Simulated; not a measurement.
A run: Ir with a change (biaxial strain +0.83 %, plane normal [111], relaxed out of plane); PBE, spin-orbit coupling left out.

Input:

Input:
```yaml
crystal:
  lattice:
    - [2.7603360105, 0, 0]
    - [1.3801680052, 2.3905211081, 0]
    - [1.3801680052, -0.7968403694, 2.2259760234]
  atoms:
    - { symbol: Ir, position: [0, 0, 0] }
basis: { ecutwfc: 420, ecutrho_ratio: 4, xc_grid: 2, fft_grid_basis: typed }
kpoints: { mp_grid: { grid: [29, 29, 29] } }
hamiltonian:
  xc: pbe
  dispersion: none
  pseudopotentials: { kind: paw }
scf: { occupations: { method: fermi_dirac, width: 0.1 } }
relax: { f_tol: 0.005, max_steps: 50, cell: { stress_tol: 0.01, fix: [a, b, gamma] } }
output: { forces: true, stress: true }
checkpoint: { write: state.ck, write_every: 1000 }
```

Output (explanatory and most iteration lines left out):

```
Relaxation: its limit of steps is 50 (relax.max_steps)
Pseudopotential: Ir, paw, valence charge 17
Crystal: 1 atoms, lattice volume = 14.688 Å³
Basis set: ecut = 420 eV, 283 PW (Γ), exchange–correlation on 40×40×40 points (8 copies of the dense FFT grid, shifted against one another)
Bands: 13, of which v1, the nominal top of the filled ones, is band 9 counted from 1 (8 counted from 0)
Symmetry: 12 space group operations
Space group: R-3m (ITA 166), of the structure as read, at distance tolerance 2.4e-5 Å
k-points: 2255 of 24389
Functional: x = pbe(κ = 0.804, μ = 0.2195149727645171), c = pbe(β = 0.06672455060314922)
SCF iter   1: F=—  HF=-11935.319678 eV  |F-HF|=—  |Δ(HF+E_count)|=         —  Δρ=3.89e-3  dr2=2.83e-4  ethr=1.77e-3  ⟨swp⟩=5.0  Hψ=146640  notcnv=0
SCF iter   2: F=—  HF=-11935.320326 eV  |F-HF|=—  |Δ(HF+E_count)|=   6.48e-4  Δρ=2.20e-3  dr2=1.02e-4  ethr=1.66e-6  ⟨swp⟩=2.4  Hψ=62688  notcnv=0
SCF 1 converged in 6 iterations: F = -11935.320690 eV  dr2 = 1.75e-9
relax step   1: F+E_penalty+E_count = -11935.32069029 eV  Δ(F+E_penalty+E_count) = +0.000e0 eV  max|allowed force component| = 0.000e0 eV/Å  Δτ_max = 0.0000 Å  P = -4.077 GPa  Ω = 14.688 Å³  fix = [a, b, gamma]  reactions: a -6.095, b -6.095 GPa  (6 SCF iters, dr2 threshold 1.00e-7 eV, accepted)
[... steps on the carried basis left out ...]
relax step   3: F+E_penalty+E_count = -11935.32069083 eV  Δ(F+E_penalty+E_count) = -5.465e-7 eV  max|allowed force component| = 0.000e0 eV/Å  Δτ_max = 0.0000 Å  P = -4.057 GPa  Ω = 14.688 Å³  energy of the carried Pulay correction = +4.351e-7 eV  fix = [a, b, gamma]  reactions: a -6.085, b -6.085 GPa  (4 SCF iters, accepted)
Crystal: 1 atoms, lattice volume = 14.688 Å³
SCF iter   1: F=—  HF=-11935.320690 eV  |F-HF|=—  |Δ(HF+E_count)|=         —  Δρ=3.13e-7  dr2=4.33e-12  ethr=3.78e-8  ⟨swp⟩=3.0  Hψ=224489  notcnv=0
SCF iter   2: F=—  HF=-11935.320690 eV  |F-HF|=—  |Δ(HF+E_count)|=   3.18e-7  Δρ=2.17e-7  dr2=4.01e-12  ethr=2.54e-14 (applied; sched 1.00e-12)  ⟨swp⟩=3.4  Hψ=71371  notcnv=0
SCF 4 converged in 4 iterations: F = -11935.320690 eV  dr2 = 6.22e-14
SCF converged after 4 iterations
Free energy (F): -11935.320690 eV
Internal energy: -11935.288872 eV  (E = F + TS)
E sigma→0 (E₀):  -11935.304781 eV
Entropy (-TS):   -0.031819 eV (-31.819 meV/atom)
Fermi energy:    24.614388 eV
--- Forces (eV/Å), atoms counted from 1 ---
  atom   1  Ir     0.00000000    -0.00000000     0.00000000
--- Stress (GPa, compression-positive) ---
       -6.084695      -0.000000      -0.000000
       -0.000000      -6.084695      -0.000000
       -0.000000      -0.000000       0.000061
  P = ⅓ Tr σ = -4.0564 GPa (-40.564 kbar)
--- Relaxed structure (3 steps of the walk, 2 accepted, 1 SCFs on fresh bases) ---
  cell:  # Å, volume = 14.6875 Å³
    - [2.760336010515018, 2.8867494352082917e-11, 4.133518890141673e-11]
    - [1.380168005232509, 2.3905211081014284, 3.8566234935015405e-11]
    - [1.380168005232511, -0.7968403693645635, 2.2258431080977985]
  atoms:
    - { symbol: Ir, position: [0.0, 0.0, 0.0] }
```

Stability against distortions was not tested. All final runs are without spin polarisation. The cell was made from Ir in the fcc (Cu type) structure (space group Fm-3m, No. 225) by this change: biaxial strain +0.83 %, plane normal [111], relaxed out of plane.
